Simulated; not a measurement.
## Solutes and vacancies in bcc W

Formation energies count from pure W and from bcc Mo; bcc Ta; fcc Cu; hcp Re; hcp Ti; silicon. The vacancy alone costs 3.11 eV. A pair binds by E_b = E_f(vacancy) + E_f(solute) − E_f(pair), positive where they attract.

Calculation: PBE, PAW (plane waves to 420 eV). Neutral supercells at the host's relaxed lattice constants (W 54 sites, 4×4×4 shifted k-points), energies extrapolated to zero smearing, cell size and k-points not converged, no vibrational terms, no spin–orbit coupling. The defect cells aren't spin-polarised.

```tsv
solute	E_f, solute on a site (eV)	moment (μB)	vacancy	E_f, pair (eV)
Si	0.34	not spin-polarised	2.76 Å away	3.21
Ti	-0.84	not spin-polarised	2.76 Å away	2.45
Cu	1.26	not spin-polarised	2.76 Å away	4.31
Mo	-0.01	not spin-polarised	2.76 Å away	3.08
Ta	-0.48	not spin-polarised	2.76 Å away	2.66
Re	0.18	not spin-polarised	2.76 Å away	3.12
```

Work out the binding energies. Which solutes hold a vacancy, and which push it away?

Si 3.11 + (0.34) − 3.21 = 0.24; Ti 3.11 + (-0.84) − 2.45 = -0.18; Cu 3.11 + (1.26) − 4.31 = 0.06; Mo 3.11 + (-0.01) − 3.08 = 0.02; Ta 3.11 + (-0.48) − 2.66 = -0.03; Re 3.11 + (0.18) − 3.12 = 0.17 (eV). Bound by over 0.05 eV: Si, Re, Cu; repelled by over 0.05 eV: Ti.

Take all 8 neighbouring sites as alike. By what factor does 1 at.% of Si raise the equilibrium number of vacancies at 573 K?

Sites away from solutes keep their share, 1 − 8c, and the 8c sites beside one gain exp(E_b/kT): 1 − 0.08 + 0.08 × exp(0.24/0.0494) = 11.
